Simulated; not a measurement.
Cell and atoms of amorphous Si₂₄O₄₈Zn:

```
CELL_PARAMETERS angstrom
     10.30626     0.00000     0.00000
      0.00000    10.30626     0.00000
      0.00000     0.00000    10.30626
ATOMIC_POSITIONS crystal
  Si 0.89328 0.35633 0.82711
  Si 0.06019 0.47835 0.18031
  Si 0.29486 0.58085 0.23968
  Si 0.52958 0.68347 0.34589
  Si 0.07692 0.74769 0.28418
  Si 0.66848 0.42801 0.32450
  Si 0.41702 0.35758 0.68756
  Si 0.33418 0.20426 0.94239
  Si 0.67162 0.96445 0.32967
  Si 0.82853 0.63153 0.75590
  Si 0.95609 0.91813 0.73815
  Si 0.15374 0.38499 0.41339
  Si 0.91559 0.96083 0.16196
  Si 0.53477 0.03176 0.85347
  Si 0.81653 0.37094 0.07915
  Si 0.31169 0.14507 0.48288
  Si 0.70838 0.09878 0.07699
  Si 0.03601 0.11333 0.95691
  Si 0.71731 0.41033 0.60919
  Si 0.36734 0.64762 0.61207
  Si 0.47721 0.20052 0.22988
  Si 0.58649 0.76321 0.77604
  Si 0.68659 0.98294 0.62460
  Si 0.17326 0.87266 0.54042
  O  0.18729 0.23220 0.44790
  O  0.38263 0.22678 0.60046
  O  0.55399 0.87821 0.88120
  O  0.00185 0.83215 0.17323
  O  0.61696 0.12171 0.95538
  O  0.00989 0.97642 0.87689
  O  0.45393 0.68875 0.73830
  O  0.56816 0.39398 0.66346
  O  0.39955 0.21620 0.09285
  O  0.08563 0.46072 0.52787
  O  0.40239 0.13703 0.35013
  O  0.75871 0.45500 0.19902
  O  0.23153 0.72626 0.25986
  O  0.07924 0.94035 0.64457
  O  0.00909 0.60530 0.26514
  O  0.37912 0.32153 0.84167
  O  0.59573 0.82716 0.31252
  O  0.82666 0.97181 0.29692
  O  0.76693 0.56231 0.62354
  O  0.78618 0.22120 0.13270
  O  0.83408 0.00147 0.67648
  O  0.33902 0.49127 0.64021
  O  0.17917 0.18284 0.95472
  O  0.96688 0.42369 0.06768
  O  0.24010 0.74260 0.60373
  O  0.38477 0.06833 0.87810
  O  0.91434 0.76548 0.73944
  O  0.63877 0.57539 0.37139
  O  0.92081 0.52528 0.82327
  O  0.44669 0.62444 0.22186
  O  0.28150 0.47440 0.35877
  O  0.76272 0.38292 0.93409
  O  0.79062 0.96528 0.05908
  O  0.58618 0.07082 0.70976
  O  0.27820 0.99088 0.50797
  O  0.54946 0.33334 0.27003
  O  0.06592 0.36003 0.28308
  O  0.64309 0.83149 0.64234
  O  0.01329 0.07489 0.11229
  O  0.65904 0.02438 0.47331
  O  0.07593 0.82811 0.42080
  O  0.80843 0.31532 0.69428
  O  0.69778 0.67277 0.83996
  O  0.44285 0.68671 0.47718
  O  0.92720 0.21226 0.90470
  O  0.20678 0.51523 0.12216
  O  0.72469 0.36160 0.45635
  O  0.60172 0.07389 0.21211
  Zn 0.07701 0.38431 0.69355
```

Methods: PBE, scalar-relativistic without spin-orbit coupling; r2SCAN, scalar-relativistic without spin-orbit coupling; HSE06, scalar-relativistic without spin-orbit coupling. Neutral PBE cell, which sets geometry, pressure and energy: sampling: a 2×2×2 Γ-centred mesh; Fermi-Dirac width 0.02 eV; no spin polarisation. The usual formal charges leave 2 electrons over, so the level spacing at the Fermi energy parts defect or band states and needn't be the band gap. Exact exchange is cut at the faces of this 10 Å cell, which leaves hybrid gaps a finite-size error.

Preparation: random packing, a CHGNet melt and quench, and a DFT relaxation. O atoms were pushed apart during the dynamics, to hinder bonds among them. The hot cell started wider than the set density and was brought back towards it in steps. It is the lowest in DFT energy of 2 quenches. It is a model cell: composition and starting density were chosen by hand, and all elements were melted together. No dispersion term was used. Cooling ran many orders faster than in experiment, which tends to leave more defects and strain. One small periodic cell is one sample of the glass; other quenches scatter about these values. The volume was free in the relaxation, at fixed shape.

### Question
Give the pressure and the spacing of the highest filled and lowest empty levels.

### Answer

```json
{
 "Pressure on a 2×2×2 Γ-centred mesh": "-0.03 GPa",
 "Largest force and stress component on that mesh (the relaxation ran on the zone centre alone)": "0.14 eV/Å and 2.9 GPa",
 "Level spacing at the Fermi energy on a 2×2×2 Γ-centred mesh (PBE)": "1.95 eV",
 "Level spacing at the Fermi energy at the zone centre (PBE)": "2.06 eV",
 "Level spacing at the Fermi energy at the zone centre (r2SCAN)": "2.49 eV",
 "Level spacing at the Fermi energy at the zone centre (HSE06)": "3.03 eV",
 "Distance between the nearest levels spread over more than a fifth of the atoms or a third of the atoms of their main element (six at least) (PBE, zone centre)": "5.15 eV"
}
```

### Question
At PBE and the zone centre, how localised are the states just below and above the Fermi level (participation number: the atoms over which a state spreads)?

### Answer
The highest filled state is spread over 4.7 atoms' worth, largest on Zn73, with weights by element (charge in smoothed Voronoi cells) Zn 0.41, O 0.41, Si 0.18. The lowest empty state is spread over 35.8 atoms' worth, largest on Si21, with weights by element (charge in smoothed Voronoi cells) O 0.63, Si 0.36, Zn 0.01.

At PBE the levels at the filled edge of the gap are localised (band-tail or defect states), and the nearest spread-out levels lie 5.1 eV apart at the zone centre.

Neighbours within Si-Si 2.60 Å, Si-O 1.98 Å, Si-Zn 2.56 Å, O-O 1.58 Å, O-Zn 2.26 Å, Zn-Zn 2.68 Å count as bonded. Two cations that share two anions don't count as bonded, nor two that share one unless they lie closer than Si-Si 2.38 Å, Si-Zn 2.49 Å, Zn-Zn 2.61 Å.

Added carriers, by PBE, scalar-relativistic without spin-orbit coupling on the zone centre alone. Charged cells keep the cell fixed and stand in a uniform background, with no image correction, at a width of 0.01 eV; where the count is odd the moment is locked at 1 μB, unless the neutral cell bore moments. Each starts from the undistorted neutral geometry alone. PBE's self-interaction favours spread-out carriers, so it can miss traps that a hybrid finds.

### Question
What happens at PBE when the cell takes an extra electron and the atoms relax?

### Answer
Relaxation lowers the charged cell by 1.06 eV. The largest moves are O33 0.63 Å, O72 0.54 Å, O35 0.51 Å, O41 0.42 Å. The level that holds the added charge spreads over 8.0 atoms' worth, most on Zn73 (weight 0.25): a partly localised carrier. Bonds broken: Si21-O72. Made neutral again at that geometry, the cell lies +1.49 eV from the neutral start (a closed shell was imposed there, with levels 0.17 eV apart, so this is an upper bound).

### Question
What happens at PBE when the cell takes a hole and the atoms relax?

### Answer
Relaxation lowers the charged cell by 1.28 eV. The largest moves are Zn73 1.39 Å, O69 0.51 Å, O34 0.46 Å, O61 0.45 Å. The level that was emptied spreads over 4.4 atoms' worth, most on Zn73 (weight 0.46): a localised (trapped) carrier, which neighbours of that atom can share. No bond crosses its cut-off with a change of over 0.15 Å (metal-metal contacts aside). Made neutral again at that geometry, the cell lies +0.84 eV from the neutral start.
